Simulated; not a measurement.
## Response to strain in BP

Base system: BP in the zinc blende structure (space group F-43m, No. 216; a = 4.520 Å). Axes: x, y, z lie along the cube axes.

Strains are applied to the cell and any free atomic positions relax; under biaxial strain the out-of-plane vector relaxes too.

All numbers come from an electronic-structure code, PBEsol, PAW, cutoff 420 eV, scalar-relativistic without spin-orbit coupling.

| change | out-of-plane strain | gap character | shortest interatomic distance |
|---|---|---|---|
| base | – | – | 1.957 Å |
| biaxial strain −2.50 %, plane normal [111], relaxed out of plane | +0.56 % | indirect, Γ → F–Γ (11 % along) | 1.921 Å |
| biaxial strain −1.67 %, plane normal [111], relaxed out of plane | +0.37 % | indirect, Γ → F–Γ (16 % along) | 1.933 Å |
| biaxial strain −1.25 %, plane normal [111], relaxed out of plane | +0.27 % | indirect, Γ → F–Γ (16 % along) | 1.939 Å |
| biaxial strain −0.83 %, plane normal [111], relaxed out of plane | +0.18 % | indirect, Γ → F–Γ (17 % along) | 1.945 Å |
| biaxial strain +0.83 %, plane normal [111], relaxed out of plane | -0.18 % | indirect, Γ → F–Γ (17 % along) | 1.959 Å |
| biaxial strain +1.25 %, plane normal [111], relaxed out of plane | -0.26 % | indirect, Γ → F–Γ (17 % along) | 1.959 Å |
| biaxial strain +1.67 %, plane normal [111], relaxed out of plane | -0.34 % | indirect, Γ → F–Γ (17 % along) | 1.960 Å |
| biaxial strain +2.08 %, plane normal [111], relaxed out of plane | -0.42 % | indirect, Γ → F–Γ (17 % along) | 1.960 Å |
| biaxial strain +2.50 %, plane normal [111], relaxed out of plane | -0.50 % | indirect, Γ → F–Γ (17 % along) | 1.960 Å |

Stability against distortions was not tested. k-point labels follow each cell's own Brillouin zone. Positions along a line are read at discrete k-points, so differences of a few per cent between rows may come from their spacing alone.
